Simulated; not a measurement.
Base system: MgTe in the wurtzite structure (space group P6_3mc, No. 186; a = 4.5614 Å, c = 7.4119 Å). Axes: x lies along a and z along c of the hexagonal cell.

Structures relaxed with DFT with PBEsol, PAW potentials and a 420 eV plane-wave cutoff, spin-orbit coupling left out.

Base:

Simulated powder pattern, Cu Kα, λ = 1.54184 Å (kinematic, ideal powder, no thermal factors, no anomalous dispersion; the 14 strongest lines at most, above 2 %, up to 2θ = 90°):

| 2θ (°) | I/Imax (%) | hkl |
|---|---|---|
| 22.51 | 45 | (100) |
| 24.01 | 37 | (002) |
| 25.55 | 100 | (101) |
| 33.15 | 24 | (102) |
| 39.51 | 41 | (110) |
| 43.19 | 43 | (103) |
| 46.77 | 36 | (112) |
| 47.65 | 18 | (201) |
| 59.96 | 16 | (203) |
| 63.57 | 15 | (211) |
| 64.83 | 8.1 | (114) |
| 67.49 | 11 | (105) |
| 74.21 | 17 | (213) |
| 76.83 | 8.2 | (302) |

After one change:

Simulated powder pattern, Cu Kα, λ = 1.54184 Å (kinematic, ideal powder, no thermal factors, no anomalous dispersion; the 14 strongest lines at most, above 2 %, up to 2θ = 90°):

```csv
2θ (°),I/Imax (%)
22.51,100
24.02,81
25.25,75
25.55,74
25.87,72
32.66,19
33.15,17
33.65,17
39.52,90
42.61,33
43.20,32
43.79,31
46.41,28
47.15,26
```

Problem. What was done to the base?
(A) tensor shear ε_xz = +1.00 %
(B) tensor shear ε_xz = +1.67 %
(C) tensor shear ε_xz = +0.67 %

Solution. B, tensor shear ε_xz = +1.67 %. Its volume per atom is 33.38 Å³ against 33.39 Å³, and its space group is Cc (No. 9).

The cells carry an imposed strain or load. No phonon test of stability was made.
